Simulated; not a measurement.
Some atoms of an NVE trajectory of CoSi (B20 type), cell Co32Si32, started from the crystal, held near 7 GPa [in the run: it stayed crystalline; mean temperature 297 K (target 300 K); density 6.78 g/cm³, volume -3 % from the start crystal's]; time step 2.0 fs, velocity Verlet. Level of theory: PBE (plane waves, PAW). On the run's last frame a denser k-mesh moved the forces by 0.019 eV/Å rms, the static pressure by -0.01 GPa and the free energy by -1 meV/atom, which is about how far such values are converged.

```
atom  mass (u)                x y z (Å)                       v (Å/fs)                F (eV/Å)
----  --------  -----------------------  -----------------------------  ----------------------
Si3     28.085  3.70308 3.64420 3.76960   -0.001199 0.000954 -0.003851   1.1608 -0.5392 0.9922
Si33    28.085  5.14351 1.42612 3.05502  -0.001648 -0.001471 -0.000388  0.4092 -0.3310 -0.2094
Si43    28.085  8.19001 3.66657 8.17987     0.001134 0.004906 0.000239   0.1572 -0.3888 0.2602
Si60    28.085  5.98752 7.16652 5.11724   0.004650 -0.002787 -0.001611    0.0456 0.3534 0.8025
```

Task: Give their positions one step later.

Result: x' = x + vΔt + FΔt²/(2m), with 1 eV/(Å·u) = 0.0096485 Å/fs².
```json
[
 {"atom": "Si3", "x' y' z' (Å)": "3.70148 3.64573 3.76258"},
 {"atom": "Si33", "x' y' z' (Å)": "5.14049 1.42295 3.05410"},
 {"atom": "Si43", "x' y' z' (Å)": "8.19239 3.67612 8.18053"},
 {"atom": "Si60", "x' y' z' (Å)": "5.99685 7.16119 5.11457"}
]
```
